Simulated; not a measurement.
A 63-atom cell of Mg vacancy + F on the O site + F on the O site in rock-salt MgO, charge 0, off equilibrium (a step of a relaxation). These are PBE, PAW (plane waves to 420 eV) values and carry that method's errors. 2×2×2 shifted k-points, no spin polarisation. The relaxation began from host sites, with small random moves.

```
63
Lattice="8.507 0.000 0.000 0.000 8.507 0.000 0.000 0.000 8.507" Properties=species:S:1:pos:R:3 pbc="T T T"
Mg     0.041     2.086     2.112
Mg     2.173    -0.033     2.107
Mg     2.076     2.096     0.012
F      0.006     0.052     2.157
F     -0.056     2.133    -0.020
O      2.086     0.038    -0.023
O      2.067     2.124     2.133
Mg     0.049    -0.021     4.226
Mg     0.039     2.081     6.383
Mg     2.115    -0.057     6.394
Mg     2.126     2.136     4.253
O      0.015    -0.051     6.353
O      0.001     2.067     4.249
O      2.135     0.001     4.256
O      2.126     2.184     6.397
Mg    -0.018     4.228    -0.051
Mg    -0.056     6.397     2.142
Mg     2.119     4.253     2.131
Mg     2.132     6.423    -0.042
O     -0.040     4.271     2.168
O      0.020     6.434     0.019
O      2.122     4.258    -0.006
O      2.069     6.378     2.141
Mg     0.005     4.249     4.248
Mg     0.006     6.377     6.374
Mg     2.124     4.245     6.381
Mg     2.135     6.377     4.254
O      0.006     4.247     6.378
O     -0.004     6.379     4.246
O      2.125     4.262     4.256
O      2.135     6.383     6.378
Mg     4.258     0.004     0.007
Mg     4.252     2.123     2.135
Mg     6.404     0.014     2.074
Mg     6.355     2.151     0.049
O      4.258    -0.006     2.122
O      4.257     2.131     0.007
O      6.395    -0.022     0.054
O      6.344     2.113     2.081
Mg     4.252    -0.008     4.257
Mg     4.261     2.132     6.383
Mg     6.346    -0.032     6.418
Mg     6.375     2.127     4.247
O      4.257    -0.002     6.388
O      4.249     2.131     4.260
O      6.374    -0.006     4.256
O      6.391     2.100     6.328
Mg     4.246     4.251    -0.004
Mg     4.256     6.381     2.118
Mg     6.380     4.263     2.127
Mg     6.423     6.385    -0.042
O      4.246     4.256     2.131
O      4.254     6.386    -0.007
O      6.385     4.261    -0.002
O      6.359     6.430     2.100
Mg     4.256     4.245     4.253
Mg     4.248     6.385     6.375
Mg     6.382     4.259     6.373
Mg     6.372     6.379     4.257
O      4.246     4.250     6.380
O      4.260     6.387     4.251
O      6.387     4.258     4.258
O      6.387     6.382     6.386
```

### Question
Which atoms (counted from 1) feel the largest forces, and how much energy is released by the end of this relaxation?

### Answer

| atom | Fx | Fy | Fz | size (eV/Å) |
|---|---|---|---|---|
| Mg16 | 0.23 | 2.40 | 0.44 | 2.45 |
| Mg8 | -0.54 | 0.03 | 2.35 | 2.41 |
| O21 | -0.19 | -2.15 | 0.21 | 2.16 |
| Mg35 | -0.95 | -1.19 | -0.86 | 1.75 |
| Mg17 | 0.42 | -0.93 | -1.42 | 1.74 |
Relaxation lowers the energy by 2.02 eV.
